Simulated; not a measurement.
Cell and atoms of amorphous Al₂₈O₄₅Ga₂:

```
CELL_PARAMETERS angstrom
      9.37639     0.00000     0.00000
      0.00000     9.37639     0.00000
      0.00000     0.00000     9.37639
ATOMIC_POSITIONS crystal
  Al 0.31506 0.97622 0.78922
  Al 0.59702 0.08802 0.90743
  Al 0.34565 0.27370 0.75711
  Al 0.57451 0.75939 0.89467
  Al 0.87690 0.93481 0.82487
  Al 0.94793 0.57642 0.51501
  Al 0.84170 0.60338 0.77508
  Al 0.20962 0.37606 0.04945
  Al 0.74254 0.12480 0.34182
  Al 0.99522 0.30583 0.34400
  Al 0.21841 0.16679 0.42549
  Al 0.07477 0.86807 0.52932
  Al 0.02973 0.77842 0.00713
  Al 0.26049 0.92215 0.25762
  Al 0.54359 0.41829 0.97311
  Al 0.03576 0.15697 0.68185
  Al 0.19943 0.57374 0.77293
  Al 0.50163 0.21568 0.47054
  Al 0.65637 0.42981 0.32293
  Al 0.58394 0.87870 0.17889
  Al 0.77000 0.60739 0.12049
  Al 0.75685 0.31136 0.58947
  Al 0.05186 0.10829 0.11318
  Al 0.32274 0.70235 0.04734
  Al 0.34599 0.73857 0.53244
  Al 0.10847 0.63302 0.25370
  Al 0.70954 0.76639 0.43483
  Al 0.53322 0.54212 0.64872
  O  0.25756 0.87765 0.63304
  O  0.72887 0.61300 0.32475
  O  0.41319 0.80710 0.21111
  O  0.55562 0.03855 0.08670
  O  0.64831 0.45913 0.13540
  O  0.46833 0.60105 0.96777
  O  0.23270 0.54028 0.14141
  O  0.18777 0.72399 0.42057
  O  0.40815 0.85476 0.90355
  O  0.69173 0.94596 0.83535
  O  0.81020 0.32539 0.39754
  O  0.51085 0.39203 0.77437
  O  0.03743 0.58535 0.68000
  O  0.82473 0.50662 0.93618
  O  0.38497 0.07926 0.35699
  O  0.53509 0.72612 0.50979
  O  0.22566 0.40323 0.84978
  O  0.91184 0.13971 0.24736
  O  0.67034 0.14463 0.53462
  O  0.97510 0.97734 0.66445
  O  0.67642 0.76466 0.06215
  O  0.45016 0.11340 0.79514
  O  0.80381 0.49509 0.61548
  O  0.56747 0.41208 0.49915
  O  0.02334 0.49788 0.36407
  O  0.13440 0.99081 0.39350
  O  0.69170 0.92957 0.32975
  O  0.33841 0.24738 0.56041
  O  0.39312 0.31070 0.04650
  O  0.16786 0.26984 0.26398
  O  0.94913 0.66116 0.14011
  O  0.87708 0.24581 0.73808
  O  0.90834 0.75697 0.85748
  O  0.98024 0.97639 0.98695
  O  0.89863 0.76330 0.49707
  O  0.03309 0.28138 0.02536
  O  0.17923 0.69978 0.90997
  O  0.15984 0.79940 0.15311
  O  0.23997 0.05528 0.11533
  O  0.67667 0.25254 0.95088
  O  0.19300 0.12982 0.77984
  O  0.05878 0.23517 0.51433
  O  0.65182 0.65910 0.75436
  O  0.34467 0.59205 0.65094
  O  0.58283 0.23924 0.29067
  Ga 0.86088 0.31563 0.92907
  Ga 0.41853 0.15869 0.16789
```

Methods: PBE, scalar-relativistic without spin-orbit coupling; r2SCAN, scalar-relativistic without spin-orbit coupling; HSE06, scalar-relativistic without spin-orbit coupling. Neutral PBE cell, which sets geometry, pressure and energy: sampling: a 2×2×2 Γ-centred mesh; Fermi-Dirac width 0.02 eV; no spin polarisation. Exact exchange is cut at the faces of this 9 Å cell, which leaves hybrid gaps a finite-size error.

Preparation: random packing, a CHGNet melt and quench, and a DFT relaxation. O atoms were pushed apart during the dynamics, to hinder bonds among them. The hot cell started wider than the set density and was brought back towards it in steps. It is the lowest in DFT energy of 2 quenches. It is a model cell: composition and starting density were chosen by hand, and all elements were melted together. No dispersion term was used. Cooling ran many orders faster than in experiment, which tends to leave more defects and strain. One small periodic cell is one sample of the glass; other quenches scatter about these values. The volume was held where the preparation left it.

**Question.** Give the pressure, the energy against reference phases and the spacing of the highest filled and lowest empty levels.

**Answer.** 
| Quantity | Result |
|---|---|
| Pressure on a 2×2×2 Γ-centred mesh | 10.2 kbar |
| Largest force and stress component on that mesh (the relaxation ran on the zone centre alone) | 0.03 eV/Å and 3.2 GPa |
| Energy relative to corundum + beta Ga2O3 (lowest mix at this level among the phases computed, not always the ambient ones) | 0.162 eV/atom |
| Level gap on a 2×2×2 Γ-centred mesh (PBE) | 3.17 eV |
| Level gap at the zone centre (PBE) | 3.23 eV |
| Level gap at the zone centre (r2SCAN) | 3.84 eV |
| Level gap at the zone centre (HSE06) | 4.93 eV |
| Distance between the nearest levels spread over more than a fifth of the atoms or a third of the atoms of their main element (six at least) (PBE, zone centre) | 3.68 eV |

**Question.** At PBE and the zone centre, how localised are the states just below and above the Fermi level (participation number: the atoms over which a state spreads)?

**Answer.** The highest filled state is spread over 4.4 atoms' worth, largest on O34, with weights by element (charge in smoothed Voronoi cells) O 0.95, Al 0.04, Ga 0.00. The lowest empty state is spread over 57.8 atoms' worth, largest on Ga74, with weights by element (charge in smoothed Voronoi cells) O 0.58, Al 0.35, Ga 0.07.

At PBE the levels at the filled edge of the gap are localised (band-tail or defect states), and the nearest spread-out levels lie 3.7 eV apart at the zone centre.

Neighbours within Al-Al 2.66 Å, Al-O 2.36 Å, Al-Ga 2.67 Å, O-O 1.58 Å, O-Ga 2.26 Å, Ga-Ga 2.68 Å count as bonded. Two cations that share two anions don't count as bonded, nor two that share one unless they lie closer than Al-Al 2.59 Å, Al-Ga 2.60 Å, Ga-Ga 2.61 Å.

Added carriers, by the program with PBE, scalar-relativistic without spin-orbit coupling on the zone centre alone. Charged cells keep the cell fixed and stand in a uniform background, with no image correction, at a width of 0.01 eV; where the count is odd the moment is locked at 1 μB, unless the neutral cell bore moments. Each starts from the undistorted neutral geometry alone. PBE's self-interaction favours spread-out carriers, so it can miss traps that a hybrid finds.

**Question.** What happens at PBE when the cell takes an extra electron and the atoms relax?

**Answer.** Relaxation lowers the charged cell by 0.04 eV. The largest moves are O68 0.04 Å, O64 0.04 Å, O58 0.04 Å, Ga74 0.03 Å. The level that holds the added charge spreads over 50.3 atoms' worth, most on Ga74 (weight 0.07): a carrier spread over the cell. No bond crosses its cut-off with a change of over 0.15 Å (metal-metal contacts aside). Made neutral again at that geometry, the cell lies +0.06 eV from the neutral start.

**Question.** What happens at PBE when the cell takes a hole and the atoms relax?

**Answer.** Relaxation lowers the charged cell by 0.18 eV. The largest moves are O67 0.11 Å, Al4 0.09 Å, O36 0.09 Å, Al23 0.08 Å. The level that was emptied spreads over 7.8 atoms' worth, most on O34 (weight 0.25): a partly localised carrier. No bond crosses its cut-off with a change of over 0.15 Å (metal-metal contacts aside). Made neutral again at that geometry, the cell lies +0.29 eV from the neutral start.
